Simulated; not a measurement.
Registries of Y-slab on MoTe2 (MoTe2 trigonal-prismatic (1H); layers strained to one cell); energies are over the lowest registry tried, which need not be among these:

A. parallel, shifted by (1/3,2/3), started at 2.9 Å; facing Y atop Te
B. parallel, no shift, started at 2.9 Å; facing Y in the hollow above Mo
C. antiparallel, shifted by (2/3,1/3), started at 2.9 Å; facing atoms over hollows or bridges
D. parallel, shifted by (2/3,1/3), started at 2.9 Å; facing atoms over hollows or bridges

Values marked by level come from PBE+D3(BJ) (plane waves to 420 eV, PAW); PBE (plane waves to 420 eV, PAW); r2SCAN (plane waves to 500 eV, PAW). Geometries and values that name no level are of the first. No spin–orbit coupling; the runs are not spin-polarised; with elements this heavy it can move edges by tenths of an eV. A dipole correction is on.

Problem. Order them by energy over the lowest registry, lowest first.

Solution. B (0.0 meV/Å²), C (3.5 meV/Å²), D (27.3 meV/Å²), A (41.4 meV/Å²)
